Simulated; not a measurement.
The reference is WSe$_{2}$ (space group P6_3/mmc, No. 194; a = 3.230 Å, c = 12.411 Å; layered, stacked along the Cartesian z axis). Axes: x lies along a and z along c of the hexagonal cell.

Calculations: PBEsol-D3(BJ) (PAW; 420 eV plane waves; spin-orbit coupling left out).

Perturbation: uniaxial strain ε_zz = −1.20 %, all other strain components held at zero, atoms relaxed at fixed cell.

Q: Predict the stress tensor and what it implies for the stiffness.

A: Stress of the strained cell less that of the base (GPa, compression positive):
```
   0.29    0.00    0.00
   0.00    0.29    0.00
   0.00    0.00    1.40
```

Then −Δσ_ii/ε with ε = -0.0120 gives relaxed-ion elastic constants: C33 ≈ 117 GPa, C13 ≈ 24 GPa and C23 ≈ 24 GPa.

No phonon test of stability was made.
